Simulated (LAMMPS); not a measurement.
Amorphous carbon (512 atoms) quenched from the melt at fixed density, at 5×10¹³ K/s from 5500 to 300 K. The fixed cells end under tension, at pressures of about -4 to -11 GPa, so the energies are those of stretched networks.

All values are model results, not measurements: classical MD, pair style tersoff, file SiC_Erhart-Albe.tersoff (LAMMPS).

| density (g/cm³) | coordination number | first peak of g(r) | most common C-C-C angle | energy above diamond |
|---|---|---|---|---|
| 1.8 | 2.94 (counted to 1.98 Å) | 1.50 Å, height 9.5 | at the 3° bin centred on 118.5°, after smoothing over three bins (mean of all 119°) | 0.379 eV/atom |
| 2 | 3.00 (counted to 1.98 Å) | 1.50 Å, height 8.2 | at the 3° bin centred on 118.5°, after smoothing over three bins (mean of all 118°) | 0.339 eV/atom |
| 2.2 | 3.01 (counted to 1.98 Å) | 1.50 Å, height 7.8 | at the 3° bin centred on 118.5°, after smoothing over three bins (mean of all 118°) | 0.317 eV/atom |
| 2.4 | 3.10 (counted to 1.98 Å) | 1.50 Å, height 7.3 | at the 3° bin centred on 118.5°, after smoothing over three bins (mean of all 117°) | 0.274 eV/atom |

Caution: the crystal lost its order only once it was widened to the densities listed.

Caution: at ambient pressure real carbon sublimes rather than melts; its liquid is stable only under pressure.
